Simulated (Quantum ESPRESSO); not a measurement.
A zone-centre phonon calculation of TiPbO3 (Pm-3m, 5 atoms in the cell) with Quantum ESPRESSO.

Computed with PBE, PseudoDojo standard norm-conserving (PBE) pseudopotentials (plane waves; Quantum ESPRESSO).

```yaml
crystal:
  lattice:
    - [4.06074, 0.00000, 0.00000]
    - [0.00000, 4.06074, 0.00000]
    - [0.00000, 0.00000, 4.06074]
  atoms:
    - { symbol: Ti, position: [0.50000, 0.50000, 0.50000] }
    - { symbol: Pb, position: [0.00000, 0.00000, 0.00000] }
    - { symbol: O, position: [0.50000, 0.00000, 0.50000] }
    - { symbol: O, position: [0.00000, 0.50000, 0.50000] }
    - { symbol: O, position: [0.50000, 0.50000, 0.00000] }
```

Reference input (self-consistent single point, DFT, PBE, plane waves, PseudoDojo standard norm-conserving (PBE) pseudopotentials): ecutwfc = 85 Ry; occupations = smearing; smearing = gauss; degauss = 0.0036749 Ry; potentials = {Ti: Ti.upf, Pb: Pb.upf, O: O.upf}; K_POINTS = automatic 4 4 4 0 0 0; conv_thr = 1e-10 Ry; mixing_beta = 0.5. This run's input differs from it in these lines:

```diff
@@ -13,5 +13,4 @@
  ecutwfc = 85
- occupations = 'smearing'
- smearing = 'gauss'
- degauss = 0.0036749
+ occupations = 'fixed'
+ nbnd = 30
 /
```

Step 2 (ph.x):

```fortran
phonons at the zone centre
&INPUTPH
 outdir = './tmp/'
 tr2_ph = 1.0d-14
 fildyn = 'dyn.G'
 epsil = .true.
/
0.0 0.0 0.0
```

Step 3 (dynmat.x):

```fortran
&INPUT
 fildyn = 'dyn.G'
 asr = 'simple'
/
```

The program printed (abridged):

Output of step 1:

```
     Self-consistent Calculation

     iteration #  1     ecut=    85.00 Ry     beta= 0.50

     total energy              =    -357.15573111 Ry
     estimated scf accuracy    <       2.17335369 Ry

     iteration #  2     ecut=    85.00 Ry     beta= 0.50

     total energy              =    -355.61804142 Ry
     estimated scf accuracy    <      14.83634042 Ry

     iteration #  3     ecut=    85.00 Ry     beta= 0.50

     total energy              =    -358.10018131 Ry
     estimated scf accuracy    <       0.50697044 Ry

   [... 9 blocks of this kind left out ...]

     iteration # 13     ecut=    85.00 Ry     beta= 0.50

     total energy              =    -358.05294531 Ry
     estimated scf accuracy    <       0.00000002 Ry

     iteration # 14     ecut=    85.00 Ry     beta= 0.50
     End of self-consistent calculation

     highest occupied, lowest unoccupied level (ev):     9.4595   11.1768

!    total energy              =    -358.05294532 Ry
     estimated scf accuracy    <          5.5E-12 Ry

     convergence has been achieved in  14 iterations

     Forces acting on atoms (cartesian axes, Ry/au):

     atom    1 type  1   force =     0.00000000    0.00000000    0.00000000
   [... zero for the other atoms too ...]

     Total force =     0.000000     Total SCF correction =     0.000000

          total   stress  (Ry/bohr**3)                   (kbar)     P=     -107.19
  -0.00072868   0.00000000   0.00000000         -107.19        0.00        0.00
   0.00000000  -0.00072868   0.00000000            0.00     -107.19        0.00
   0.00000000   0.00000000  -0.00072868            0.00        0.00     -107.19

   JOB DONE.
```

Output of step 2:

```
     Reading xml data from directory:

     ./tmp/pwscf.save/

     G-vector sticks info
     --------------------
     sticks:   dense  smooth     PW     G-vecs:    dense   smooth      PW
     Sum        1597    1597    465                47937    47937    7497

     Reading collected, re-writing distributed wavefunctions in ./tmp/

     Number and degeneracy of irreps per q-point
       N         xq(1)         xq(2)         xq(3)   N irreps
       1   0.000000000   0.000000000   0.000000000       5
        3   3   3   3   3

     Calculation of q =    0.0000000   0.0000000   0.0000000

     phonons at the zone centre

     bravais-lattice index     =            1
     lattice parameter (alat)  =       7.6737  a.u.
     unit-cell volume          =     451.8669 (a.u.)^3
   [... lines left out ...]

     Mode symmetry, O_h (m-3m)  point group:

     Electric field:
     Dielectric constant
     Born effective charges as d Force / d E

     Atomic displacements:
     There are    5 irreducible representations

     Representation     1      3 modes -  To be done

     Representation     2      3 modes -  To be done

     Representation     3      3 modes -  To be done

     Representation     4      3 modes -  To be done

     Representation     5      3 modes -  To be done

     Alpha used in Ewald sum =   2.8000
     Electric Fields Calculation

      iter #   1   av.it.:   9.5
      thresh= 1.000E-02 alpha_mix =  0.700 |ddv_scf|^2 =  2.050E-07

      iter #   2   av.it.:  16.3
      thresh= 4.528E-05 alpha_mix =  0.700 |ddv_scf|^2 =  1.926E-07

   [... 4 blocks of this kind left out ...]

      iter #   7   av.it.:  16.4
      thresh= 2.604E-08 alpha_mix =  0.700 |ddv_scf|^2 =  2.107E-15

     End of electric fields calculation
          Dielectric constant in cartesian axis

          (       9.319473013       0.000000000       0.000000000 )
          (       0.000000000       9.319473013       0.000000000 )
          (       0.000000000       0.000000000       9.319473013 )

          Effective charges (d Force / dE) in cartesian axis without acoustic sum rule applied (asr)

           atom    1  Ti    Mean Z*:        7.65385
      Ex  (        7.65385        0.00000        0.00000 )
      Ey  (        0.00000        7.65385        0.00000 )
      Ez  (        0.00000        0.00000        7.65385 )
           atom    2  Pb    Mean Z*:        3.78941
      Ex  (        3.78941        0.00000        0.00000 )
      Ey  (        0.00000        3.78941        0.00000 )
      Ez  (        0.00000        0.00000        3.78941 )
           atom    3  O     Mean Z*:       -3.91316
   [... lines left out ...]
     freq (   15) =      12.296450 [THz] =     410.165419 [cm-1]
 **************************************************************************

     Mode symmetry, O_h (m-3m)  point group:

     freq (   1-   3) =       -302.2  [cm-1]   --> T_1u G_15  G_4- I
     freq (   4-   6) =        -43.1  [cm-1]   --> T_1u G_15  G_4- I
     freq (   7-   9) =         -7.9  [cm-1]   --> T_1u G_15  G_4- I
     freq (  10-  12) =        204.9  [cm-1]   --> T_2u G_25  G_5-
     freq (  13-  15) =        410.2  [cm-1]   --> T_1u G_15  G_4- I
   JOB DONE.
```

Output of step 3:

```
     diagonalizing the dynamical matrix ...

 q =      0.00000000     0.00000000     0.00000000
 **************************************************************************
     freq (    1) =      -9.099199 [THz] =    -303.516603 [cm-1]
 ( -0.405649   0.000000    -0.083668   0.000000     0.047125   0.000000   )
 ( -0.017523   0.000000    -0.003614   0.000000     0.002036   0.000000   )
 (  0.357503   0.000000     0.149655   0.000000    -0.041532   0.000000   )
 (  0.725576   0.000000     0.073737   0.000000    -0.041532   0.000000   )
 (  0.357503   0.000000     0.073737   0.000000    -0.084292   0.000000   )
     freq (    2) =      -9.099199 [THz] =    -303.516603 [cm-1]
 ( -0.043308   0.000000    -0.023185   0.000000    -0.413955   0.000000   )
   [... lines left out ...]
     freq (   15) =      12.288046 [THz] =     409.885098 [cm-1]
 ( -0.000000   0.000000    -0.000000   0.000000     0.152798   0.000000   )
 (  0.000000   0.000000     0.000000   0.000000    -0.017191   0.000000   )
 (  0.000000   0.000000    -0.000000   0.000000    -0.477760   0.000000   )
 ( -0.000000   0.000000     0.000000   0.000000    -0.477760   0.000000   )
 (  0.000000   0.000000     0.000000   0.000000     0.721005   0.000000   )
 **************************************************************************
```

The run converged in 14 iterations. 

Summary of the result:
Free energy E − TS: -4871.5585 eV
Top of the valence band (on the code's own zero): 9.46 eV
Gap on the k-point mesh: 1.72 eV
Pressure: -10.72 GPa
Zone-centre frequencies (cm⁻¹; negative means imaginary): -304, -304, -304, -39, -39, -39, 0, 0, 0, 211, 211, 211, 410, 410, 410
ε∞ at this k-point mesh, which may be far from converged in small-gap cells (xx, yy, zz): 9.32, 9.32, 9.32
Born charges at this mesh (mean of the diagonal, e): Ti 7.71, Pb 3.85, O -3.85, O -3.85, O -3.85

The starting cell comes from a database of computed structures (which also holds hypothetical and non-ambient phases and stackings), without a prior relaxation at this level. Its lattice was rescaled by a random factor within 2.5 % of one. Spin-orbit coupling is off. With a pressure of about -11 GPa the cell is away from its equilibrium volume at this level. The frequencies listed for the zone centre hold no LO-TO term.
